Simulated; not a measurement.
Start of a relaxation of ZnO-ML on WSe2 (WSe2 trigonal-prismatic (1H); facing Zn atop Se, held by symmetry; ZnO-ML a predicted or substrate-bound sheet, here free; layers strained to one cell):

```xyz
5
Lattice="3.2855 0.0000 0.0000 -1.6427 2.8453 0.0000 0.0000 0.0000 24.7100" Properties=species:S:1:pos:R:3 pbc="T T T"
Se     1.6427     0.9484     9.0000
W      0.0000     1.8969    10.6800
Se     1.6427     0.9484    12.3600
Zn     1.6427     0.9484    15.7100
O      0.0000     1.8969    15.7100
```

Method: PBE+D3(BJ) (plane waves to 420 eV, PAW). Spin–orbit coupling is left out. Its k-point mesh 12×12×1, Fermi–Dirac width 0.01 eV. A dipole correction is on.

Held fixed: the whole cell; free forces relaxed under 0.012 eV/Å.

**Question.** What does it relax into, and how much energy is released?

**Answer.** The energy falls by 0.021 eV, and the end has space group P3m1, which the start had and the run cannot lower; the largest move of an atom within the cell is 0.191 Å (Zn4).

```xyz
5
Lattice="3.2855 0.0000 0.0000 -1.6427 2.8453 0.0000 0.0000 0.0000 24.7100" Properties=species:S:1:pos:R:3 pbc="T T T"
Se     1.6427     0.9484     9.1136
W      0.0000     1.8969    10.7983
Se     1.6427     0.9484    12.4784
Zn     1.6427     0.9484    15.5191
O      0.0000     1.8969    15.5505
```
